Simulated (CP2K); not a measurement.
A self-consistent single point of CdGa₂Te₄ (P1, 7 atoms in the cell) with CP2K.

Method: CP2K 2026.2 with LDA (Pade form), GPW, DZVP-MOLOPT-SR-GTH basis, GTH-PADE potentials (GTH_POTENTIALS).

The change in words: atoms moved at random. Reference geometry:
```
Cd(GaTe2)2
1.0
    7.28355     0.00000     0.00000
    2.14392     6.96087     0.00000
   -4.71373    -3.48043     4.32636
Cd Ga Te
1 2 4
Direct
  0.00000   0.00000   0.00000
  0.25000   0.75000   0.50000
  0.50000   0.50000   0.00000
  0.11797   0.58953   0.98194
  0.41047   0.39241   0.52844
  0.60759   0.13603   0.01806
  0.86397   0.88203   0.47156
```

Reference input (self-consistent single point, DFT LDA (Pade form), GPW, DZVP-MOLOPT-SR-GTH basis, GTH-PADE potentials (GTH_POTENTIALS)): CUTOFF = 600 Ry; REL_CUTOFF = 40 Ry; KPOINTS/SCHEME = MONKHORST-PACK 3 3 3; XC_FUNCTIONAL = PADE; Cd/BASIS_SET = DZVP-MOLOPT-SR-GTH; Cd/POTENTIAL = GTH-PADE-q12; Ga/BASIS_SET = DZVP-MOLOPT-SR-GTH; Ga/POTENTIAL = GTH-PADE-q13; Te/BASIS_SET = DZVP-MOLOPT-SR-GTH; Te/POTENTIAL = GTH-PADE-q6; METHOD = GPW; EPS_DEFAULT = 1e-11. This run's input differs from it in these lines:

```diff
@@ -64,9 +64,9 @@
       SCALED
-      Cd       0.00000000     0.00000000     0.00000000
-      Ga       0.25000000     0.75000000     0.50000000
-      Ga       0.50000000     0.50000000     0.00000000
-      Te       0.11797000     0.58953000     0.98194000
-      Te       0.41047000     0.39241000     0.52844000
-      Te       0.60759000     0.13603000     0.01806000
-      Te       0.86397000     0.88203000     0.47156000
+      Cd      -0.00789500     0.00120700    -0.00145900
+      Ga       0.24546900     0.74532800     0.49739200
+      Ga       0.49966300     0.50559600     0.00653700
+      Te       0.13656200     0.59491100     0.99315400
+      Te       0.40881100     0.38223800     0.51858500
+      Te       0.59754600     0.13553100     0.00617200
+      Te       0.86984300     0.88519000     0.47961900
     &END COORD
```

Output, abridged:

```
 SCF WAVEFUNCTION OPTIMIZATION

  Step     Update method      Time    Convergence         Total energy    Change
     1 NoMix/Diag. 0.40E+00      -     1.31791274      -228.4263516354 -2.28E+02
     2 Broy./Diag. 0.40E+00      -     0.09047784      -228.8638542694 -4.38E-01
     3 Broy./Diag. 0.40E+00      -     0.03197497      -228.3112061892  5.53E-01
     4 Broy./Diag. 0.40E+00      -     0.00555016      -228.1349628031  1.76E-01
     5 Broy./Diag. 0.40E+00      -     0.00166472      -228.1358905183 -9.28E-04
     6 Broy./Diag. 0.40E+00      -     0.00048116      -228.1360057797 -1.15E-04
     7 Broy./Diag. 0.40E+00      -     0.00007449      -228.1344068008  1.60E-03
     8 Broy./Diag. 0.40E+00      -     0.00001663      -228.1343571652  4.96E-05
     9 Broy./Diag. 0.40E+00      -     0.00000954      -228.1344626413 -1.05E-04
    10 Broy./Diag. 0.40E+00      -     0.00000361      -228.1344975422 -3.49E-05
    11 Broy./Diag. 0.40E+00      -     0.00000033      -228.1345048997 -7.36E-06
  *** SCF run converged in    11 steps ***

  Overlap energy of the core charge distribution:               0.00000001931611
  Self energy of the core charge distribution:               -339.09172929385960
  Core Hamiltonian energy:                                     96.13228175658236
  Hartree energy:                                              48.43254997990906
  Exchange-correlation energy:                                -33.60760736165773

  Total energy:                                              -228.13450489970978

 ENERGY| Total FORCE_EVAL ( QS ) energy [hartree]           -228.134503183723268

 FORCES| Atomic forces [hartree/bohr]
 FORCES|   Atom     x               y               z               |f|
 FORCES|      1  3.33856275E-04 -2.27206456E-03  6.20785412E-04   2.37888880E-03
   [... lines left out ...]

 STRESS| Analytical stress tensor [bar]
 STRESS|                        x                   y                   z
 STRESS|      x        1.83924120900E+04  -4.88910819965E+03   5.07889799332E+03
 STRESS|      y       -4.88910819965E+03   4.22361433147E+03  -1.56342264966E+03
 STRESS|      z        5.07889799332E+03  -1.56342264966E+03   3.93286924154E+03
 STRESS| 1/3 Trace                                             8.84963188767E+03
```

The run converged in 11 iterations. Against the reference run the free energy goes up by 17.9 meV/atom, the pressure goes from 0.34 to 0.88 GPa, the largest force goes from 0.288 to 1.281 eV/Å and the gap on the mesh goes from 1.196 to 1.154 eV.

The starting cell comes from a database of computed structures (which also holds hypothetical and non-ambient phases and stackings), without a prior relaxation at this level. Its lattice was rescaled by a random factor within 2.5 % of one. For this run, on top of that: atoms moved at random. Spin-orbit coupling is off. Values carry the incompleteness of an atom-centred basis. Forces in this geometry exceed 1 eV/Å.

Cost on one core of a shared machine: roughly 90 s.
